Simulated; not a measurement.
## Hypothetical fluorite HfSi2: response to strain

Start from HfSi2 in the fluorite structure (space group Fm-3m, No. 225; a hypothetical phase, not in the database extracts checked; relaxed with 0.1 eV smearing).

```
CELL_PARAMETERS angstrom
      0.00000     3.09117     3.09117
      3.09117     0.00000     3.09117
      3.09117     3.09117     0.00000
ATOMIC_POSITIONS crystal
  Hf 0.00000 0.00000 0.00000
  Si 0.25000 0.25000 0.25000
  Si 0.75000 0.75000 0.75000
```

Cartesian axes are those of the cell as printed.

Strains are applied to the cell and any free atomic positions relax; under biaxial strain the out-of-plane vector relaxes too.

Computed with PBEsol, without spin-orbit coupling.

Notes on the quantities. pressure: mean of the normal stresses, compression positive; energy relative to the base: free energy F.

| variant | space group | pressure | shortest interatomic distance | energy relative to the base |
|---|---|---|---|---|
| base | Fm-3m (No. 225) | 0.0 GPa | 2.677 Å | 0 meV/atom |
| biaxial strain +0.23 %, plane normal [001], relaxed out of plane | I4/mmm (No. 139) | 3.6 GPa | 2.644 Å | -1.9 meV/atom |
| biaxial strain −0.91 %, plane normal [110], relaxed out of plane | Immm (No. 71) | -7.0 GPa | 2.483 Å | -42 meV/atom |
| biaxial strain −2.03 %, plane normal [111], relaxed out of plane | R-3m (No. 166) | -13.2 GPa | 2.689 Å | -90 meV/atom |
| biaxial strain +0.76 %, plane normal [111], relaxed out of plane | R-3m (No. 166) | 1.9 GPa | 2.654 Å | -3.5 meV/atom |
| isotropic strain −5.06 % | Fm-3m (No. 225) | 18.5 GPa | 2.542 Å | +146 meV/atom |
| isotropic strain +2.55 % | Fm-3m (No. 225) | -5.9 GPa | 2.745 Å | +30 meV/atom |
| uniaxial strain ε_xx = +0.49 % | I4/mmm (No. 139) | -0.4 GPa | 2.681 Å | 0.0 meV/atom |
| uniaxial strain ε_yy = −5.34 % | I4/mmm (No. 139) | 5.3 GPa | 2.630 Å | +2.2 meV/atom |
| uniaxial strain ε_zz = −1.20 % | I4/mmm (No. 139) | 1.1 GPa | 2.666 Å | +0.1 meV/atom |

Whether these cells are dynamically stable was not tested. The final runs are not spin-polarised. Under biaxial strain +0.23 %, plane normal [001], relaxed out of plane, biaxial strain −0.91 %, plane normal [110], relaxed out of plane and biaxial strain −2.03 %, plane normal [111], relaxed out of plane and more the cell ends below the base's energy or with stress of the wrong sign: the atoms slid into a distortion or the cell is elastically unstable, so the base is not a stable minimum at this level.
